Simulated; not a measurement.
MgS: uniaxial strain ε_zz = −3.00 %

Consider MgS in the rock salt structure (space group Fm-3m, No. 225; a = 5.182 Å). Axes: x, y, z lie along the cube axes.

Now apply this change: the cell is compressed by 3.00 % along z with no lateral relaxation, atoms relaxed at fixed cell.

Computed with an electronic-structure code, PBEsol, PAW, cutoff 420 eV, no spin-orbit coupling. k-mesh 11×11×11 (Γ-centred); smearing 0.05 eV (Fermi–Dirac).

The shortest interatomic distance decreases by 0.078 Å to 2.513 Å and the energy rises by 8.4 meV/atom. The band gap decreases by 0.09 eV (2.73 eV → 2.64 eV) and the gap character comes out as indirect, Γ → M. The smallest direct gap rises by 0.20 eV, from 3.69 eV to 3.89 eV and the electron mass goes from 0.53 mₑ along k, 0.29 mₑ across (at X) to 0.51 mₑ along k, 0.30 mₑ across (at M, which is the cubic cell's X point along z). The valence-band top at Γ (three highest levels, from the VBM) goes from 0.00, 0.00, 0.00 eV to 0.00, 0.00, -0.14 eV and the stress (xx, yy, zz, yz, xz, xy; compression positive) comes out as (1.31, 1.31, 5.48, 0.00, 0.00, 0.00) GPa.

Masses are band curvatures over ±0.01 Å⁻¹ around the edge. Along k means along the line from Γ to the band edge. Stability against distortions was not tested. Labels are those of the standard path for the cell's own space group.
